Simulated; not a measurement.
Effect of Rh interstitial (started 1.63 Å from the nearest host atom) on Rh

Start from an 8-atom supercell of Rh in the fcc (Cu type) structure (space group Fm-3m, No. 225; a = 3.8301 Å) at its relaxed geometry.

The change: one Rh atom is added in an open site, starting 1.63 Å from the nearest host atom, atoms relaxed at fixed cell, starting from a slightly rattled geometry.

Level of theory: PBE, PAW, cutoff 420 eV, scalar-relativistic without spin-orbit coupling. k-mesh 8×8×8 (Γ-centred); smearing 0.05 eV (Fermi–Dirac).

```yaml
largest_displacement_of_a_host_atom_from_its_site_in_the_perfect_cell: 0.48 Å
final_site_of_the_added_atom: 14 Rh at 2.17–3.32 Å
```

Final structure:

```yaml
crystal:
  lattice:
    - [0.00000, 3.83006, 3.83006]
    - [3.83006, 0.00000, 3.83006]
    - [3.83006, 3.83006, 0.00000]
  atoms:
    - { symbol: Rh, position: [0.98962, 0.99814, 0.00308] }
    - { symbol: Rh, position: [0.95647, 0.96435, 0.53571] }
    - { symbol: Rh, position: [0.01185, 0.47634, 0.91598] }
    - { symbol: Rh, position: [0.90296, 0.58408, 0.48127] }
    - { symbol: Rh, position: [0.57655, 0.91192, 0.02425] }
    - { symbol: Rh, position: [0.46773, 0.01956, 0.58930] }
    - { symbol: Rh, position: [0.52302, 0.53165, 0.96984] }
    - { symbol: Rh, position: [0.48996, 0.49776, 0.50246] }
    - { symbol: Rh, position: [0.23960, 0.24814, 0.25263] }
```

In so small a cell the defect repeats every few ångströms: this is an ordered compound, not a dilute defect. All final runs are without spin polarisation. The defect cell is not spin-polarised.
